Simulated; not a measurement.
Input:

```xyz
2
Lattice="3.9079 0.0000 0.0000 0.0000 3.9079 0.0000 0.0000 0.0000 3.6399" Properties=species:S:1:pos:R:3 pbc="T T T"
Tl     0.0000     0.0000     0.0000
Br     1.9539     1.9539     1.8199
```

All values below come from PBEsol+D3BJ with spin-orbit coupling, rigid bands (plane waves, PAW). Condition of this run: uniaxial stress zz = 2 GPa (compression positive) (the target of the relaxation). Geometry: cell and atoms relaxed with PBEsol+d3bj, then loaded as said.

**Question.** What conductivity effective mass do dilute holes have at 300 K?

**Answer.** 0.23 (x), 0.23 (y), 0.56 (z) mₑ.

**Question.** Predict the electron conductivity mass (n e² τ/σ) at 300 K, by direction if it differs.

**Answer.** 0.28 (x), 0.28 (y), 0.22 (z) mₑ.

**Question.** And the band gap?

**Answer.** 0.45 eV at this level; semilocal functionals usually fall short of the measured gap.

Rigid bands, one relaxation time for all states, no polarons. Geometry: cell and atoms relaxed with PBEsol+D3(BJ).

PBEsol with a dispersion correction tends to overbind, so the cell can be several per cent short, in bad cases over ten, which usually narrows a gap: TlBr under load (space group P4/mmm).
